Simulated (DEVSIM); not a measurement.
System: TiN/Al2O3/SiO2/n-Si capacitor, at 300 K.

```tsv
layer (left to right)	material	thickness (nm)	Nd (cm⁻³)
1	Al2O3	3.30	-
2	SiO2	0.640	-
3	Si	13000	2e15
```

Metal gate on the left, work function 4.7 eV. Fixed charge at the semiconductor interface -1.3e10 cm⁻² (in units of +e); no interface traps.

This is a model device: material constants are rounded textbook-type values typed into the input, and sizes, dopings and lifetimes were drawn at random. Values at 300 K.

| parameter | Al2O3 | SiO2 | Si |
|---|---|---|---|
| gap (eV) | 6.8 | 9 | 1.124 |
| affinity (eV) | 1.35 | 0.9 | 4.05 |
| permittivity | 9 | 3.9 | 11.7 |
| Nc (cm⁻³) | - | - | 2.86e19 |
| Nv (cm⁻³) | - | - | 3.1e19 |

Model (solved in DEVSIM): 1D Poisson equation in equilibrium, Boltzmann statistics, complete ionisation; no quantum confinement or tunnelling. Metal contacts follow the ideal Schottky-Mott rule: no Fermi-level pinning, no interface dipoles.

Task: Tabulate band edges, carrier densities and field at 0.0 V on the gate.

Result: Energies count from the Fermi level of the right contact; mesh points crowd at the junctions.

```json
[
 {"x (μm)": "0.000", "Ec (eV)": "3.350", "Ev (eV)": "-3.450", "n (cm⁻³)": "< 1e2", "p (cm⁻³)": "< 1e2", "field (V/cm)": "-17000"},
 {"x (μm)": "0.001223", "Ec (eV)": "3.348", "Ev (eV)": "-3.452", "n (cm⁻³)": "< 1e2", "p (cm⁻³)": "< 1e2", "field (V/cm)": "-17000"},
 {"x (μm)": "0.002518", "Ec (eV)": "3.346", "Ev (eV)": "-3.454", "n (cm⁻³)": "< 1e2", "p (cm⁻³)": "< 1e2", "field (V/cm)": "-17000"},
 {"x (μm)": "0.003532", "Ec (eV)": "3.793", "Ev (eV)": "-5.207", "n (cm⁻³)": "< 1e2", "p (cm⁻³)": "< 1e2", "field (V/cm)": "-39000"},
 {"x (μm)": "0.004582", "Ec (eV)": "0.641", "Ev (eV)": "-0.483", "n (cm⁻³)": "4.9e8", "p (cm⁻³)": "2.4e11", "field (V/cm)": "-15000"},
 {"x (μm)": "0.007281", "Ec (eV)": "0.637", "Ev (eV)": "-0.487", "n (cm⁻³)": "5.7e8", "p (cm⁻³)": "2.0e11", "field (V/cm)": "-15000"},
 {"x (μm)": "0.01402", "Ec (eV)": "0.627", "Ev (eV)": "-0.497", "n (cm⁻³)": "8.5e8", "p (cm⁻³)": "1.4e11", "field (V/cm)": "-15000"},
 {"x (μm)": "0.03960", "Ec (eV)": "0.590", "Ev (eV)": "-0.534", "n (cm⁻³)": "3.5e9", "p (cm⁻³)": "3.3e10", "field (V/cm)": "-14000"},
 {"x (μm)": "0.09472", "Ec (eV)": "0.517", "Ev (eV)": "-0.607", "n (cm⁻³)": "5.8e10", "p (cm⁻³)": "2.0e9", "field (V/cm)": "-12000"},
 {"x (μm)": "0.2247", "Ec (eV)": "0.384", "Ev (eV)": "-0.740", "n (cm⁻³)": "1.0e13", "p (cm⁻³)": "1.1e7", "field (V/cm)": "-8300"},
 {"x (μm)": "0.5570", "Ec (eV)": "0.255", "Ev (eV)": "-0.869", "n (cm⁻³)": "1.5e15", "p (cm⁻³)": "79000", "field (V/cm)": "-840"},
 {"x (μm)": "1.818", "Ec (eV)": "0.247", "Ev (eV)": "-0.877", "n (cm⁻³)": "2.0e15", "p (cm⁻³)": "58000", "field (V/cm)": "≈ 0"},
 {"x (μm)": "4.535", "Ec (eV)": "0.247", "Ev (eV)": "-0.877", "n (cm⁻³)": "2.0e15", "p (cm⁻³)": "58000", "field (V/cm)": "≈ 0"},
 {"x (μm)": "9.225", "Ec (eV)": "0.247", "Ev (eV)": "-0.877", "n (cm⁻³)": "2.0e15", "p (cm⁻³)": "58000", "field (V/cm)": "≈ 0"},
 {"x (μm)": "11.85", "Ec (eV)": "0.247", "Ev (eV)": "-0.877", "n (cm⁻³)": "2.0e15", "p (cm⁻³)": "58000", "field (V/cm)": "≈ 0"},
 {"x (μm)": "12.54", "Ec (eV)": "0.247", "Ev (eV)": "-0.877", "n (cm⁻³)": "2.0e15", "p (cm⁻³)": "58000", "field (V/cm)": "≈ 0"},
 {"x (μm)": "12.81", "Ec (eV)": "0.247", "Ev (eV)": "-0.877", "n (cm⁻³)": "2.0e15", "p (cm⁻³)": "58000", "field (V/cm)": "≈ 0"},
 {"x (μm)": "12.93", "Ec (eV)": "0.247", "Ev (eV)": "-0.877", "n (cm⁻³)": "2.0e15", "p (cm⁻³)": "58000", "field (V/cm)": "≈ 0"},
 {"x (μm)": "12.98", "Ec (eV)": "0.247", "Ev (eV)": "-0.877", "n (cm⁻³)": "2.0e15", "p (cm⁻³)": "58000", "field (V/cm)": "≈ 0"},
 {"x (μm)": "13.00", "Ec (eV)": "0.247", "Ev (eV)": "-0.877", "n (cm⁻³)": "2.0e15", "p (cm⁻³)": "58000", "field (V/cm)": "≈ 0"},
 {"x (μm)": "13.00", "Ec (eV)": "0.247", "Ev (eV)": "-0.877", "n (cm⁻³)": "2.0e15", "p (cm⁻³)": "58000", "field (V/cm)": "≈ 0"},
 {"x (μm)": "13.00", "Ec (eV)": "0.247", "Ev (eV)": "-0.877", "n (cm⁻³)": "2.0e15", "p (cm⁻³)": "58000", "field (V/cm)": "≈ 0"}
]
```
